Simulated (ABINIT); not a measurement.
Input and output of a self-consistent single point for Hf2HC (R-3m, 4 atoms in the cell) (ABINIT).

Method: PBEsol, norm-conserving pseudopotentials (PseudoDojo nc-sr-04 PBEsol standard) (plane waves; ABINIT).

The change in words: lattice scaled by 0.98. Reference geometry:
```xyz
4
Lattice="1.6797 0.9698 5.2856 -1.6797 0.9698 5.2856 0.0000 -1.9396 5.2856" Properties=species:S:1:pos:R:3 pbc="T T T"
Hf     0.0000     0.0000    11.9790
Hf     0.0000     0.0000     3.8778
H      0.0000     0.0000     0.0000
C      0.0000     0.0000     7.9284
```

Reference input (self-consistent single point, DFT, PBEsol, plane waves, norm-conserving pseudopotentials (PseudoDojo nc-sr-04 PBEsol standard)): pseudos = [Hf.upf, H.upf, C.upf]; ecut = 41 Ha; occopt = 7; tsmear = 0.00999582 Ha; ngkpt = 11 11 11; nshiftk = 1; shiftk = 0 0 0; potentials = PseudoDojo nc-sr-04 PBEsol standard; nband = 21; kptopt = 1; nstep = 50; tolvrs = 1e-12. This run's input differs from it in these lines:

```diff
@@ -5,5 +5,5 @@
 rprim
-         3.1741918350    1.8326205104    9.9883477427
-        -3.1741918350    1.8326205104    9.9883477427
-         0.0000000000   -3.6652410208    9.9883477427
+         3.1107081109    1.7959676651    9.7885811064
+        -3.1107081109    1.7959676651    9.7885811064
+         0.0000000000   -3.5919368305    9.7885808311
 natom 4
```

Log, with long lists cut:

```
--- !BeginCycle
solver: {iscf: 7, nstep: 50, nline: 4, wfoptalg: 0, }
tolerances: {tolvrs: 1.00E-12, }
...

     iter   Etot(hartree)      deltaE(h)  residm     vres2
 ETOT  1  -119.12327526228    -1.191E+02 1.250E-01 9.785E+03
 ETOT  2  -119.18962175187    -6.635E-02 8.409E-02 7.109E+03
 ETOT  3  -119.44840309931    -2.588E-01 1.495E-02 8.493E+01
 ETOT  4  -119.45106025672    -2.657E-03 7.428E-03 5.592E+00
 ETOT  5  -119.45122433015    -1.641E-04 3.513E-03 5.435E-02
   [... 3 lines left out ...]
 ETOT  9  -119.45122641035    -2.686E-12 1.763E-03 1.707E-08
 ETOT 10  -119.45122641035    -2.956E-12 1.294E-03 9.535E-11
 ETOT 11  -119.45122641035     2.757E-12 6.663E-04 7.423E-12
 ETOT 12  -119.45122641035     4.263E-13 3.607E-04 1.229E-14
 At SCF step   12       vres2   =  1.23E-14 < tolvrs=  1.00E-12 =>converged.

 Cartesian components of stress tensor (hartree/bohr^3)
  sigma(1 1)=  9.83167332E-05  sigma(3 2)=  1.47547252E-12
  sigma(2 2)=  9.83167332E-05  sigma(3 1)=  0.00000000E+00
  sigma(3 3)=  6.79432619E-05  sigma(2 1)=  0.00000000E+00

 ----iterations are completed or convergence reached----

 reduced coordinates (array xred) for    4 atoms
       0.755447000000      0.755447000000      0.755447000000
       0.244553000000      0.244553000000      0.244553000000
       0.000000000000      0.000000000000      0.000000000000
       0.500000000000      0.500000000000      0.500000000000
 cartesian forces (eV/Angstrom) at end:
    1      0.00000000000000    -0.00000000188948     0.03697908933312
   [... lines left out ...]
 Fermi (or HOMO) energy (hartree) =   0.40711   Average Vxc (hartree)=  -0.45859
 Fermi (or HOMO) energy (eV) =  11.07793   Average Vxc (eV)= -12.47884
   [... lines left out ...]
total_energy        : -1.19451226410349E+02
total_energy_eV     : -3.25043317439977E+03
band_energy         : -1.27031912370468E+01
...

-Cartesian components of stress tensor (GPa)         [Pressure= -2.5947E+00 GPa]
- sigma(1 1)=  2.89257767E+00  sigma(3 2)=  4.34098930E-08
- sigma(2 2)=  2.89257767E+00  sigma(3 1)=  0.00000000E+00
- sigma(3 3)=  1.99895944E+00  sigma(2 1)=  0.00000000E+00

 Calculation completed.
```

The run converged in 12 iterations. Against the reference run the free energy falls by 37.5 meV/atom, the pressure goes from -12.77 to -2.59 GPa and the largest force goes from 0.566 to 0.037 eV/Å.

The starting cell comes from a database of computed structures (which also holds hypothetical and non-ambient phases and stackings), without a prior relaxation at this level. Its lattice was rescaled by a random factor within 2.5 % of one. For this run, on top of that: lattice scaled by 0.98.

Cost on one core of a shared machine: roughly 10 min.
